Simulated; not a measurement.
Time series of an NVE run of TiC (rock salt; ideal stoichiometry), cell Ti32C32, started from the crystal [in the run: it stayed crystalline; density 4.65 g/cm³, volume +5 % from the start crystal's]. Computed with PBE (plane waves, PAW). Free energies are counted from the first row's. On the run's last frame a denser k-mesh moved the forces by 0.131 eV/Å rms, the static pressure by -0.28 GPa and the free energy by -11 meV/atom, which is about how far such values are converged.

| t (fs) | F − F0 (eV) | E_kin (eV) | P (GPa) |
|---|---|---|---|
| 0.0 | 0.000 | 14.456 | 0.00 |
| 84.0 | -0.184 | 14.642 | -1.17 |
| 168.0 | 1.541 | 12.921 | -0.05 |
| 252.0 | -0.206 | 14.660 | -0.17 |
| 336.0 | -0.940 | 15.395 | -0.18 |
| 420.0 | 0.363 | 14.090 | 0.29 |
| 504.0 | 0.338 | 14.123 | -0.11 |
| 588.0 | 1.182 | 13.281 | -0.13 |
| 672.0 | 2.184 | 12.287 | 1.32 |
| 756.0 | 0.817 | 13.645 | 1.18 |
| 840.0 | 0.984 | 13.482 | 0.45 |
| 924.0 | -0.154 | 14.613 | -0.10 |
| 1008.0 | 0.356 | 14.101 | 0.69 |
| 1092.0 | 1.232 | 13.233 | 0.40 |
| 1176.0 | 1.023 | 13.440 | 0.21 |
| 1260.0 | 0.184 | 14.271 | -0.52 |
| 1344.0 | 1.529 | 12.935 | 0.07 |
| 1428.0 | 0.970 | 13.486 | 0.00 |
| 1512.0 | -0.983 | 15.437 | -1.41 |
| 1596.0 | -0.644 | 15.097 | 0.52 |
| 1680.0 | -0.771 | 15.225 | 0.33 |
| 1764.0 | 0.924 | 13.535 | -0.48 |
| 1848.0 | 2.837 | 11.632 | 1.50 |
| 1932.0 | 1.120 | 13.346 | -0.34 |
| 2016.0 | -0.713 | 15.167 | -1.74 |
| 2100.0 | 1.447 | 13.011 | 1.60 |
| 2184.0 | 0.562 | 13.899 | -1.13 |
| 2268.0 | 0.431 | 14.035 | -0.03 |
| 2352.0 | -0.083 | 14.532 | 0.24 |
| 2436.0 | 0.801 | 13.657 | 0.45 |
| 2520.0 | 1.335 | 13.125 | 0.86 |

**Question.** Estimate the mean temperature and pressure of the run and judge its energy conservation.

**Answer.** With 3N − 3 = 189 degrees of freedom, T = 2⟨E_kin⟩/((3N − 3)k_B) = 1739 ± 1 K over all steps; mean pressure 0.02 ± 0.07 GPa; F + E_kin drifts by 0.01 meV/atom per ps, negligible against the kinetic energy.
